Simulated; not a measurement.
# Effect of uniaxial stress, 8 GPa compression along x on CdS

Consider CdS in the zinc blende structure (space group F-43m, No. 216; a = 5.927 Å). Axes: x, y, z lie along the cube axes.

One thing is altered: uniaxial stress, 8 GPa compression along x, with the cell and atoms free to relax against it.

Computed with PBE, PAW, 420 eV (without spin-orbit coupling). k-mesh 10×10×10 (Γ-centred); smearing 0.05 eV (Fermi–Dirac).

- Space group: I-4m2 (No. 119) (base F-43m (No. 216))
- Shortest interatomic distance: 2.586 Å (base 2.566 Å)
- Energy relative to the base (free energy F): +0.237 eV/atom
- Band gap: zero (base 1.04 eV)
- Strain response (xx, yy, zz): (−38.03, +15.39, +15.39) % (rough)

Final structure:

```xyz
2
Lattice="0.0000 3.4194 3.4194 1.8363 0.0000 3.4194 1.8363 3.4194 0.0000" Properties=species:S:1:pos:R:3 pbc="T T T"
S      2.7545     5.1291     5.1291
Cd     0.0000     0.0000     0.0000
```

The mesh was chosen for an insulator and is coarse for the gapless case. Without a gap, meshes like the base's 10×10×10 leave anisotropic stresses uncertain by several tenths of a GPa, and small strain energies with them. Beyond what the load breaks, stability against distortions was not tested. The final runs are not spin-polarised. Under uniaxial stress, 8 GPa compression along x the cell changed shape so far that it is another structure. The zero or small gap of CdS under uniaxial stress, 8 GPa compression along x can change with the level of theory.
